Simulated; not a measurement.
GeS₂ (I-42d, No. 122, 6 atoms in the cell; start mp-7582)

These are PBE0 (PAW) values and carry that method's errors.

Run with plane-wave cutoff 460 eV, 6×6×6 k mesh, Fermi–Dirac smearing 0.01 eV, scalar-relativistic PAW data made under PBE.

Cell (relaxed with PBEsol):

```
CELL_PARAMETERS angstrom
     -2.79730     2.79730     4.50009
      2.79730    -2.79730     4.50009
      2.79730     2.79730    -4.50009
ATOMIC_POSITIONS crystal
  Ge 0.00000 0.00000 0.00000
  Ge 0.75000 0.25000 0.50000
  S  0.63797 0.62500 0.51297
  S  0.37500 0.88797 0.01297
  S  0.11203 0.12500 0.48703
  S  0.87500 0.36203 0.98703
```

For GeS₂ (I-42d, No. 122, 6 atoms in the cell; start mp-7582), the band gap comes out as 4.25 eV (on the SCF k mesh) (indirect) and the smallest direct gap on the k points sampled is 4.48 eV.

Note: cell and atoms aren't relaxed at this level (largest force component 0.27 eV/Å).

Spin–orbit coupling is not included.

The computed numbers hold no vibrational or temperature effects.

A start named mp-… is a Materials Project structure, which need not be a measured phase.
